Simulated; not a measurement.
```
CELL_PARAMETERS angstrom
      3.09387     0.00009     0.06989
      1.54695     2.67960     0.01081
     -0.80742    -1.46591    35.50212
ATOMIC_POSITIONS crystal
  Si 0.15089 0.98737 0.00709
  Si 0.10337 0.08237 0.14952
  Si 0.46055 0.36810 0.07810
  Si 0.74627 0.79659 0.22087
  C  0.13347 0.02218 0.05916
  C  0.08579 0.11755 0.20233
  C  0.44287 0.40339 0.13108
  C  0.72860 0.83195 0.27389
  Si 0.05588 0.17750 0.29227
  Si 0.00839 0.27268 0.43505
  Si 0.36553 0.55836 0.36362
  Si 0.65109 0.98721 0.50677
  C  0.03832 0.21270 0.34508
  C  0.99073 0.30793 0.48789
  C  0.34788 0.59371 0.41665
  C  0.63372 0.02187 0.55873
  Al 0.29322 0.70279 0.58000
  Al 0.60305 0.08315 0.65060
  N  0.27481 0.73953 0.63509
  N  0.58472 0.11983 0.70563
  Al 0.24616 0.79689 0.72118
  Al 0.55600 0.17725 0.79175
  N  0.22777 0.83359 0.77620
  N  0.53767 0.21390 0.84678
  Al 0.19912 0.89097 0.86232
  Al 0.50892 0.27141 0.93302
  N  0.18071 0.92772 0.91744
  N  0.49023 0.30868 0.98912
```

The first 16 atoms are the substrate (SiC-4H), the rest the film (AlN-wz).

Values marked by level come from PBE (plane waves to 420 eV, PAW); HSE06 (plane waves to 420 eV, PAW). Geometries and values that name no level are of the first. No spin–orbit coupling; PBE gaps are too small against experiment. Its k-point mesh 9×9×1, Fermi–Dirac width 0.05 eV. HSE06 ran on meshes of its own (7×7×2, 6×6×3); its edges and gaps are taken over the mesh and over extra points off it, mostly where PBE has its edges.

### Question
Describe the bonding at the interfaces and give the band alignment.

### Answer
A periodic stack without vacuum, wurtzite AlN (0 0 1) on 4H silicon carbide (0 0 1) (film strained to the substrate, faces as cut): substrate slab Si8C8, film Al6N6, surface cells [[0, 1], [-1, 0]] and [[0, 1], [-1, 0]], film strained by -1.2 and -1.2 %, faces Si/C and Al/N as cut (like faces can put a slab off its formula).
```
Item                                                                                                                                                                                      Value
-----------------------------------------------------------------------------------------------------------------------------  ----------------------------------------------------------------
interface area                                                                                                                                                                           8.3 Å²
period                                                                                                                                                                                  35.50 Å
gaps between the outermost planes at the two interfaces                                                                                                                         0.75 and 0.64 Å
N–Si contacts across the interfaces within 1.22 times the sum of covalent radii                                                                                                  3, mean 1.90 Å
Al–C contacts across the interfaces within 1.22 times the sum of covalent radii                                                                                                  3, mean 1.94 Å
PBE gap of the stack on the mesh, by band count                                                                                none or nearly none, so that the stack is metallic at this level
two interfaces                                                                                                                                           unlike, so that offsets are their mean
Fermi level over the substrate's valence edge (PBE, at the middle of the substrate layer)                                                                                                                                    +1.35 eV
valence offset, film less substrate (PBE, at the middle of a substrate layer that carries a field)                                                                                     -1.83 eV
conduction offset (PBE, at the middle of a substrate layer that carries a field)                                                                                                       +0.21 eV
valence offset, film less substrate (HSE06 edges on the PBE line-up, at the middle of a substrate layer that carries a field)                                                          -2.16 eV
conduction offset (HSE06 edges on the PBE line-up, at the middle of a substrate layer that carries a field)                                                                            +0.34 eV
spin-polarised check at this geometry                                                                                                                                   falls back to no moment
slope of the mean potential energy in the substrate                                                                                                                             +16.4 MV/cm × e
levels of the stack inside the substrate's PBE gap at the listed points (of the film, the interfaces or the substrate's own bands, which the field tilts)                                                                           19
```
